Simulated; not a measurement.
The reference is CeO₂ in the CdI2 type structure (space group P-3m1, No. 164; a hypothetical phase, not in the database extracts checked).

CeO₂ has the trigonal space group P-3m1 (No. 164), the CdI2 type structure, Pearson symbol hP3. Lattice parameters: a = b = 3.568 Å, c = 4.332 Å, α = β = 90.00°, γ = 120.00°. Ce on 1a sees 6 O at 2.245 Å (octahedral). O on 2d is surrounded by 3 Ce at 2.245 Å (trigonal pyramidal). (Neighbours: up to the widest gap in distance over summed covalent radii, below 1.35, at either atom; cation-cation and far metal-metal contacts left out.)

Level of theory: PBEsol-D3(BJ), PAW, 420 eV (no SOC), earlier PAW set.

For the base:

```
Property           Result
---------------  --------
Volume per atom  15.92 Å³
```

Now apply this change: the layers are restacked (one layer a cell, next layer shifted by a/√3 the other way, start R-3m; a/√3 is a third of the long diagonal of a hexagonal layer's cell, and shifts in brackets are in units of the in-plane vectors) and relaxed.

Starting cell:

```yaml
crystal:
  lattice:
    - [-3.56815, 0.00000, 0.00000]
    - [-1.78408, -3.09011, 0.00000]
    - [-1.78408, -1.03004, 4.33165]
  atoms:
    - { symbol: O, position: [0.66667, 0.66667, 0.00000] }
    - { symbol: Ce, position: [0.93130, 0.93130, 0.20611] }
    - { symbol: O, position: [0.19592, 0.19592, 0.41223] }
```

**Question.** What does the calculation give for the structure and volume per atom after the change?

**Answer.** No separate layers remain: the cell relaxes to the cubic fluorite structure (Fm-3m), in which Ce has 8 O neighbours at 2.325 Å; the volume per atom decreases by 3.02 Å³, from 15.92 Å³ to 12.90 Å³.

Stability against distortions was not tested. The starting moment on Ce died away for the base, as expected for Ce⁴⁺ with its empty 4f shell. All final runs are without spin polarisation.
